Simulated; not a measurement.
How the smallest direct gap on the k points sampled of Al3BC3 (P6₃/mmc, No. 194, 14 atoms in the cell; start mp-1214836) moves with the method

No measured value is used here.

```csv
level (code),value (eV)
LDA,2.23
PBEsol,2.23
dielectric-dependent PBEsol hybrid,3.17
HSE06,3.20
PBE0,3.91
```

At these levels the smallest gap is indirect and lower: LDA 1.68, PBEsol 1.68, dielectric-dependent PBEsol hybrid 2.59, HSE06 2.60, PBE0 3.31 eV. Computed values are for a static lattice.  The dielectric-dependent PBEsol hybrid took an exact-exchange fraction of 0.147 (1/ε∞ as computed). Values are at the PBEsol cell. Cutoffs and k meshes differ between the levels. The program's density-functional and Hartree–Fock values are scalar-relativistic unless marked +SOC, with PAW data made under PBE.

A start named mp-… is a Materials Project structure, which need not be a measured phase.

The program is a first-principles code.
